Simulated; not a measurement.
## MgSe: response to strain

The parent structure is MgSe in the rock salt structure (space group Fm-3m, No. 225).

```
MgSe
1.0
    0.00000     2.75402     2.75402
    2.75402     0.00000     2.75402
    2.75402     2.75402     0.00000
Mg Se
1 1
Cartesian
  0.00000   0.00000   0.00000
  2.75402   2.75402   2.75402
```

Cartesian axes are those of the cell as printed.

Strains are applied to the cell and any free atomic positions relax; under biaxial strain the out-of-plane vector relaxes too.

All numbers come from DFT with PBE, PAW potentials and a 420 eV plane-wave cutoff, without spin-orbit coupling.

Notes on the quantities. energy relative to the base: free energy F.

```csv
"biaxial strain, plane normal [111], relaxed out of plane (%)",energy relative to the base (meV/atom)
0,0.0
0.42,0.3
0.83,1.1
1.25,2.6
1.67,?
2.08,7.1
2.5,10.1
```

### Question
Fit ΔE = Aε² + Bε³ (ε in %) to the rows shown and predict the withheld row.

### Answer
Least squares on the printed values gives A = 1.71 and B = -0.035 meV/atom (largest residual 0.1 meV/atom); this predicts 4.6 meV/atom, and the run gives 4.6 meV/atom, in agreement.

Whether these cells are dynamically stable was not tested.
